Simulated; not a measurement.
Unnamed-code run on La2Mg (C2/c, 6 atoms in the cell): self-consistent single point.

Level of theory: LDA (PW92) with spin-orbit coupling, PAW files made with PBE (plane waves; the unnamed code).

```yaml
crystal:
  lattice:
    - [5.33915, -3.12700, 0.00000]
    - [5.33915, 3.12700, 0.00000]
    - [-3.52625, 0.00000, 5.65431]
  atoms:
    - { symbol: La, position: [0.75838, 0.58178, 0.74598] }
    - { symbol: La, position: [0.24162, 0.41822, 0.25402] }
    - { symbol: La, position: [0.41822, 0.24162, 0.75402] }
    - { symbol: La, position: [0.58178, 0.75838, 0.24598] }
    - { symbol: Mg, position: [0.92238, 0.07762, 0.25000] }
    - { symbol: Mg, position: [0.07762, 0.92238, 0.75000] }
```

Reference input (self-consistent single point, DFT, LDA (PW92), plane waves, PAW files made with PBE): basis.ecutwfc = 420 eV; kpoints.mp_grid.grid = 4 4 3; hamiltonian.xc = lda; hamiltonian.pseudopotentials = {kind: paw} (the program's default PAW files); scf.occupations.method = gaussian; scf.occupations.width = 0.2 eV. This run's input differs from it in these lines:

Unnamed-code input:
```diff
@@ -18,3 +18,6 @@
   xc: lda
-  pseudopotentials: { paw: { folder: ./paw }, kind: paw }
+  pseudopotentials: { paw: { folder: ./paw }, kind: paw_fr }
+magnetization:
+  noncollinear: true
+  spin_orbit: true
 scf:
```

Output, abridged:

```
SCF iter   1: F=—  HF=-28130.631982 eV  |F-HF|=—  |Δ(HF+E_count)|=         —  Δρ=2.82e-2  dr2=4.85e0  dr2_m=0.00e0 (ungated)  ethr=3.10e-3  |M|=0.00e0 ∫|m|=0.00e0 μB  |m|>n=0.0e0 m-floor=0.0e0 τ_xc=0.0e0  β_m=0.30  ⟨swp⟩=5.9  Hψ=3800  notcnv=0
all-band conjugate gradients solve this SCF's bands
preconditioner: auto → Kerker (q_TF=auto, 2.278 Å⁻¹)
spin=Noncollinear: Kerker preconditioning applied to the charge; magnetization (m_x, m_y, m_z) channels mix plain (no charge-response kernel on spin).
   [... lines left out ...]
SCF iter   7: F=—  HF=-28129.114225 eV  |F-HF|=—  |Δ(HF+E_count)|=   9.15e-6  Δρ=1.77e-5  dr2=1.65e-6  dr2_m=0.00e0 (ungated)  ethr=5.53e-8  |M|=0.00e0 ∫|m|=0.00e0 μB  |m|>n=0.0e0 m-floor=0.0e0 τ_xc=0.0e0  β_m=0.97  ⟨swp⟩=2.0  Hψ=818  notcnv=0  defer=14
SCF iter   8: F=-28129.114225 eV  HF=-28129.114225 eV  |F-HF|=2.29e-8  |Δ(HF+E_count)|=   2.49e-7  Δρ=4.28e-6  dr2=4.44e-8  dr2_m=0.00e0 (ungated)  ethr=1.56e-10  |M|=0.00e0 ∫|m|=0.00e0 μB  |m|>n=0.0e0 m-floor=0.0e0 τ_xc=0.0e0  ⟨swp⟩=16.4  Hψ=4446  notcnv=0
SCF 1 converged in 8 iterations: F = -28129.114225 eV  dr2 = 4.44e-8
Magnetization: |M| = 0.0000 μB,  M = (+0.0000, +0.0000, +0.0000) μB
Absolute magnetization: 0.0000 μB (∫|m|)
  site 0: m = (+0.0000, +0.0000, +0.0000) μB, |m| = 0.0000 μB  (R = 1.44 Å)
  site 1: m = (+0.0000, +0.0000, +0.0000) μB, |m| = 0.0000 μB  (R = 1.44 Å)
  site 2: m = (+0.0000, +0.0000, +0.0000) μB, |m| = 0.0000 μB  (R = 1.44 Å)
  site 3: m = (+0.0000, +0.0000, +0.0000) μB, |m| = 0.0000 μB  (R = 1.44 Å)
  site 4: m = (+0.0000, +0.0000, +0.0000) μB, |m| = 0.0000 μB  (R = 1.43 Å)
  site 5: m = (+0.0000, +0.0000, +0.0000) μB, |m| = 0.0000 μB  (R = 1.43 Å)
Free energy (F): -28129.114225 eV
Internal energy: -28128.936117 eV  (E = F + TS)
E sigma→0 (E₀):  -28129.025171 eV
Entropy (-TS):   -0.178108 eV (-29.685 meV/atom)
Fermi energy:    9.644885 eV
   [... lines left out ...]
  atom   6  Mg     0.00000000    -0.04356722     0.00000000
--- Stress (GPa, compression-positive) ---
       -2.310313       0.000000      -0.137049
        0.000000      -2.122596       0.000000
       -0.137050       0.000000      -1.911434
  P = ⅓ Tr σ = -2.1148 GPa (-21.148 kbar)
  The stress holds the Pulay correction. Without it, at fixed plane waves, as pw.x and ABINIT print it: P = -2.1431 GPa
```

The run converged in 8 iterations. Against the reference run the pressure moves little (-2.13 to -2.11 GPa) and the largest force moves little (0.055 to 0.052 eV/Å).

The starting cell comes from a database of computed structures (which also holds hypothetical and non-ambient phases and stackings), without a prior relaxation at this level. Its lattice was rescaled by a random factor within 2.5 % of one. The unnamed code's pressure includes its estimate of the finite-basis (Pulay) stress.

Cost on one core of a shared machine: roughly 50 s.
